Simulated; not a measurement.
SrHfO3, response to strain

Base system: SrHfO₃ (space group I4/mcm, No. 140; a = 5.714 Å, c = 8.271 Å; a cell from a computed database, its experimental status unchecked). Axes: x, y, z lie along a, b, c of the conventional cell.

Strains are applied to the cell and any free atomic positions relax; under biaxial strain the out-of-plane vector relaxes too; under stress the whole cell relaxes.

Computed with PBEsol (PAW, scalar-relativistic without spin-orbit coupling).

Notes on the quantities. energy relative to the base: free energy F; pressure: mean of the normal stresses, compression positive.

| case | energy relative to the base | band gap | pressure | volume per atom | gap character |
|---|---|---|---|---|---|
| base | 0 meV/atom | 4.09 eV | 0.00 GPa | 13.50 Å³ | direct at Γ |
| biaxial strain −2.98 %, plane normal [001], relaxed out of plane | +25 meV/atom | 3.98 eV | 6.80 GPa | 12.91 Å³ | direct at Γ |
| biaxial strain +1.83 %, plane normal [001], relaxed out of plane | +8.5 meV/atom | 4.02 eV | -3.56 GPa | 13.89 Å³ | indirect, X → Γ |
| isotropic strain −0.58 % | +2.1 meV/atom | 4.12 eV | 2.96 GPa | 13.27 Å³ | direct at Γ |
| uniaxial stress, 5 GPa compression along z | +2.9 meV/atom | 4.13 eV | – | 13.42 Å³ | – |

Spin-orbit coupling, missing from the scalar runs, can matter with Hf. Beyond what the load breaks, stability against distortions was not tested.
